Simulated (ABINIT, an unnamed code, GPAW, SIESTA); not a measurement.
# Code comparison for Mg₆TiCo (Amm2, 8 atoms in the cell)

Self-consistent single point.

```
CELL_PARAMETERS angstrom
      4.71661     0.00000     0.00000
      0.00000     3.01837     5.49984
      0.00000    -3.01837     5.49984
ATOMIC_POSITIONS crystal
  Mg 0.00000 0.82406 0.34412
  Mg 0.00000 0.34412 0.82406
  Mg 0.00000 0.32897 0.32897
  Mg 0.50000 0.68208 0.16122
  Mg 0.50000 0.16122 0.68208
  Mg 0.50000 0.16700 0.16700
  Ti 0.50000 0.69253 0.69253
  Co 0.00000 0.80003 0.80003
```

Shared settings, as the unnamed code writes them: kpoints.mp_grid.grid = 2 2 2; scf.occupations.method = gaussian; scf.occupations.width = 0.1 eV. Potentials and cutoffs stand in the table.

```tsv
code	model	pressure (GPa)	largest force (eV/Å)	cutoff
GPAW	PBEsol, GPAW PAW datasets PBEsol (made by gpaw-setup)	-1.93	0.288	850 eV
ABINIT	PBEsol, PAW (JTH v2.0 PBE PAW, files made for PBE)	-1.98	0.295	60 Ry
SIESTA	GGA PBEsol, numerical atomic orbitals DZP, PseudoDojo PBEsol standard norm-conserving potentials (rewritten from UPF to PSML)	0.29	0.265	grid 400 Ry
unnamed code	PBEsol, PAW files made with PBE	-1.99	0.305	420 eV
```

Size of the force on each atom (eV/Å): Sizes of forces hide their directions.

```
code      Mg1    Mg2    Mg3    Mg4    Mg5    Mg6    Ti7    Co8
------  -----  -----  -----  -----  -----  -----  -----  -----
GPAW    0.121  0.121  0.012  0.052  0.052  0.041  0.198  0.288
ABINIT  0.126  0.126  0.012  0.052  0.052  0.039  0.191  0.295
SIESTA  0.263  0.263  0.093  0.176  0.176  0.157  0.265  0.020
unnamed  0.131  0.131  0.013  0.053  0.053  0.039  0.199  0.305
```

Spin polarisation is off in all runs, so a magnetic state of the Co compound was not tried.

The spread over the programs that give each value: pressure within 2.28 GPa; largest force within 0.040 eV/Å.

SIESTA uses small atom-centred bases, whose incompleteness enters pressures, forces and empty levels differently from a plane-wave cutoff. The unnamed code's pressure is given at a fixed set of plane waves, as the other plane-wave codes print theirs. In the pressure, SIESTA (by 2.26) lies more than 1 GPa from the median of the plane-wave programs. In the force vectors, SIESTA (by 0.358) lies more than 0.08 eV/Å from the median of the plane-wave programs.

On the base mesh (4 3 3) the same programs gave: the unnamed code pressure -2.10 GPa; ABINIT pressure -2.09 GPa; GPAW pressure -2.07 GPa; SIESTA pressure 0.16 GPa. The largest force there is 0.197 eV/Å in the unnamed code, 0.185 in ABINIT and 0.184 in GPAW, so the forces on the 2 2 2 mesh are far from converged in k-points: the mesh changes them by more than the plane-wave codes differ.

The starting cell comes from a database of computed structures (which also holds hypothetical and non-ambient phases and stackings), without a prior relaxation at this level.

Left out of this page: CP2K (unsound by tests on forces, stress, charge or solver warnings); Elk (not drawn, or without a comparable value).

Keys are those of the unnamed code.
